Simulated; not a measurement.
A 65-atom cell of Li interstitial in diamond, charge +1, off equilibrium (a step of a relaxation). Method: PBE, PAW (plane waves to 420 eV). 2×2×2 shifted k-points, no spin polarisation. The relaxation began from host sites, with small random moves. Other starts of this defect can end lower.

```
65
Lattice="7.143 0.000 0.000 0.000 7.143 0.000 0.000 0.000 7.143" Properties=species:S:1:pos:R:3 pbc="T T T"
C     -0.010     0.040    -0.044
C      0.018     1.814     1.736
C      0.853     0.860     0.924
C      0.893     2.660     2.736
C      1.804     0.004     1.729
C      1.750     1.822     0.032
C      2.629     0.912     2.651
C      2.628     2.662     0.920
C      0.056    -0.008     3.592
C     -0.005     1.732     5.331
C      0.941     0.871     4.436
C      0.927     2.726     6.235
C      1.754     0.051     5.363
C      1.833     1.751     3.562
C      2.669     0.865     6.303
C      2.680     2.671     4.460
C      0.028     3.573    -0.053
C     -0.012     5.372     1.729
C      0.889     4.449     0.835
C      0.908     6.270     2.733
C      1.784     3.606     1.736
C      1.736     5.337    -0.027
C      2.698     4.409     2.668
C      2.716     6.290     0.867
C     -0.022     3.516     3.566
C      0.026     5.311     5.329
C      0.846     4.438     4.490
C      0.882     6.224     6.197
C      1.787     3.567     5.365
C      1.782     5.417     3.577
C      2.674     4.467     6.258
C      2.631     6.214     4.458
C      3.546     0.054     0.007
C      3.546     1.831     1.815
C      4.429     0.866     0.853
C      4.518     2.652     2.686
C      5.405     0.036     1.777
C      5.306     1.812     0.017
C      6.242     0.939     2.716
C      6.226     2.628     0.912
C      3.598     0.024     3.524
C      3.571     1.787     5.348
C      4.405     0.884     4.459
C      4.457     2.673     6.252
C      5.335     0.051     5.334
C      5.370     1.844     3.564
C      6.221     0.852     6.218
C      6.236     2.628     4.494
C      3.580     3.573    -0.004
C      3.530     5.400     1.776
C      4.410     4.462     0.867
C      4.408     6.229     2.678
C      5.326     3.521     1.796
C      5.378     5.301    -0.005
C      6.281     4.460     2.627
C      6.280     6.213     0.856
C      3.563     3.570     3.569
C      3.573     5.350     5.362
C      4.471     4.467     4.459
C      4.434     6.277     6.206
C      5.364     3.567     5.354
C      5.308     5.380     3.547
C      6.217     4.465     6.300
C      6.267     6.254     4.522
Li    -0.017     0.015     1.730
```

**Question.** Which atoms (counted from 1) feel the largest forces, and how much energy is released by the end of this relaxation?

**Answer.** 
```tsv
atom	Fx	Fy	Fz	size (eV/Å)
C3	4.87	5.74	-6.24	9.77
C37	-4.49	-1.63	-0.10	4.78
C56	-3.81	-0.77	-2.15	4.45
C30	-0.52	-4.01	-0.08	4.05
C63	2.07	-1.51	-3.12	4.04
C26	-2.76	1.68	1.95	3.77
```
Relaxation lowers the energy by 5.29 eV.
